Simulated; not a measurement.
PbI2: point defects

The reference is a 9-atom supercell of PbI2 in the CdI2 type structure (space group P-3m1, No. 164; layered) at its relaxed geometry.

```xyz
9
Lattice="6.6595 -3.8449 0.0000 0.0000 7.6897 0.0000 -2.2198 -3.8449 6.7420" Properties=species:S:1:pos:R:3 pbc="T T T"
Pb     0.0000     0.0000     0.0000
Pb     4.4397     0.0000     0.0000
Pb     2.2198     3.8449     0.0000
I      0.0000     2.5632     1.8894
I      4.4397     2.5632     1.8894
I      2.2198    -1.2816     1.8894
I      2.2198     1.2816     4.8526
I      0.0000    -2.5632     4.8526
I      4.4397    -2.5632     4.8526
```

One neutral defect a cell, atoms relaxed at fixed cell.

Method: PBEsol-D3(BJ), scalar-relativistic without spin-orbit coupling, earlier PAW set.

| change | pressure | largest displacement of a host atom from its site in the perfect cell |
|---|---|---|
| perfect supercell | 0.0 GPa | – |
| Se on a Pb site | -0.3 GPa | 0.47 Å |
| Li interstitial (started 2.96 Å from the nearest host atom) | 1.1 GPa | 0.16 Å |
| I interstitial (started 2.57 Å from the nearest host atom), symmetric start | 3.3 GPa | 0.72 Å |
| Si on a Pb site | -1.2 GPa | 0.26 Å |

The magnetic state is the one reached from the starting moments; the real material's order can differ, and small cells can't hold many antiferromagnetic ones. The cell is small, so the values are those of an ordered compound at a high defect concentration; dilute-limit values will differ. The mesh was chosen for an insulator and is coarse for the gapless case. Defects with a symmetric start kept the site's symmetry and may sit on a saddle; the others started slightly shaken. Seeded moments were not kept for Se on a Pb site, Li interstitial (started 2.96 Å from the nearest host atom), I interstitial (started 2.57 Å from the nearest host atom) and Si on a Pb site.
